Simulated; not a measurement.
# Convergence study of the plane-wave cutoff for La (Fm-3m, 1 atom in the cell)

```
La
1.0
    0.00000     2.66932     2.66932
    2.66932     0.00000     2.66932
    2.66932     2.66932     0.00000
La
1
Direct
  0.00000   0.00000   0.00000
```

Method of the run: LDA (PW92), default PAW files made with PBE (plane waves).

Base settings: basis.ecutwfc = 420 eV; kpoints.mp_grid.grid = 11 11 11; hamiltonian.xc = lda; hamiltonian.pseudopotentials = {kind: paw} (the program's default PAW files); scf.occupations.method = fermi_dirac; scf.occupations.width = 0.1 eV.

The second cell is the first with its lattice scaled by 0.98.

The mesh stays at the base's, so the ladder's end is converged at best in this setting alone.

The first pressure column holds the program's estimate of the finite-basis (Pulay) stress, which hides part of the cutoff error; the other is without it.

Only quantities that move along the ladder and can be compared are tabulated.

The count of work is k-points × plane waves × bands × iterations; it is no time. 

The starting cell comes from a database of computed structures (which also holds hypothetical and non-ambient phases and stackings), without a prior relaxation at this level. Its lattice was rescaled by up to half a per cent. In the base run, with a pressure of about -4 GPa the cell is away from its equilibrium volume at this level.

| basis.ecutwfc | free energy less the last step's (meV/atom) | energy of the compressed cell less the first (meV/atom) | pressure (GPa) | pressure without the Pulay estimate (GPa) | count of work / last |
|---|---|---|---|---|---|
| 145 eV | 2713.58 | -18.03 | -1.95 | -18.99 | 0.062 |
| 170 eV | 1778.73 | -23.00 | -2.98 | -18.25 | 0.066 |
| 190 eV | 1207.18 | -32.38 | -3.26 | -16.74 | 0.095 |
| 210 eV | 771.53 | -42.98 | -3.38 | -14.48 | 0.095 |
| 230 eV | 454.79 | -41.39 | -3.63 | -11.84 | 0.11 |
| 250 eV | 253.70 | -45.44 | -3.87 | -9.33 | 0.12 |
| 295 eV | 53.54 | -47.13 | -3.97 | -5.64 | 0.15 |
| 335 eV | 9.86 | -46.66 | -3.93 | -4.37 | 0.19 |
| 380 eV | 1.07 | -46.75 | -3.94 | -3.99 | 0.24 |
| 420 eV | 0.36 | -46.72 | -3.94 | -3.94 | 0.27 |
| 460 eV | 0.29 | -46.73 | -3.94 | -3.94 | 0.32 |
| 505 eV | 0.22 | -46.73 | -3.94 | -3.94 | 0.34 |
| 565 eV | 0.18 | -46.73 | -3.94 | -3.94 | 0.44 |
| 630 eV | 0.14 | -46.74 | -3.94 | -3.94 | 0.50 |
| 735 eV | 0.08 | -46.74 | -3.94 | -3.94 | 0.64 |
| 840 eV | 0.05 | -46.74 | -3.94 | -3.94 | 0.76 |
| 1010 eV | 0.00 | -46.74 | -3.94 | -3.94 | 1.0 |

Coarsest basis.ecutwfc that holds the pressure within 0.05 GPa of the last step, with all finer ones: 295 eV, at 0.15 of the last step's count of work; the step before is off by 0.07 GPa.

Coarsest basis.ecutwfc that holds the free energy within 2 meV/atom of the last step, with all finer ones: 380 eV, at 0.24 of the last step's count of work; the step before is off by 9.9 meV/atom.

Coarsest basis.ecutwfc that holds the energy of the compressed cell less the first within 2 meV/atom of the last step, with all finer ones: 250 eV, at 0.12 of the last step's count of work; the step before is off by 5.3 meV/atom.

The energy difference between the two cells stays within 1 meV/atom of the last step's from 295 eV on, the total only from 420 eV on: much of the error is common to both cells and cancels.

At the lowest cutoff the pressure without the Pulay estimate lies 15.1 GPa under the last step's, the usual sign of Pulay stress in an incomplete plane-wave basis.

Keys are those of the program.
